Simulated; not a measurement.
**Sn, response to strain**

Base system: Sn (space group I4_1/amd, No. 141; a = 5.888 Å, c = 3.187 Å; relaxed with 0.1 eV smearing). Axes: x, y, z lie along a, b, c of the conventional cell.

Strains are applied to the cell and any free atomic positions relax; under biaxial strain the out-of-plane vector relaxes too; under stress the whole cell relaxes.

The values are results of r2SCAN (PAW; 500 eV plane waves; without spin-orbit coupling), earlier PAW set, not measurements.

Notes on the quantities. energy relative to the base: free energy F; pressure: mean of the normal stresses, compression positive.

| variant | energy relative to the base | space group | pressure | shortest interatomic distance |
|---|---|---|---|---|
| base | 0 meV/atom | I4_1/amd (No. 141) | 0.0 GPa | 3.050 Å |
| biaxial strain +0.64 %, plane normal [001], relaxed out of plane | +0.8 meV/atom | I4_1/amd (No. 141) | -0.4 GPa | 3.067 Å |
| isotropic strain −5.74 % | +173 meV/atom | I4_1/amd (No. 141) | 14.6 GPa | 2.875 Å |
| uniaxial strain ε_yy = +4.18 % | +12 meV/atom | Imma (No. 74) | -2.0 GPa | 3.104 Å |
| uniaxial strain ε_zz = +0.59 % | +0.3 meV/atom | I4_1/amd (No. 141) | -0.3 GPa | 3.051 Å |
| uniaxial stress, 8 GPa tension along x | +86 meV/atom | P6/mmm (No. 191) | -2.7 GPa | 3.222 Å |

Under 8 GPa tension along x the crystal leaves the β-tin structure and ends in a simple hexagonal one, so that row shows a change of structure, not an elastic response. A biaxial case was relaxed in a doubled cell and then solved in the primitive one. Beyond what the load breaks, stability against distortions was not tested.
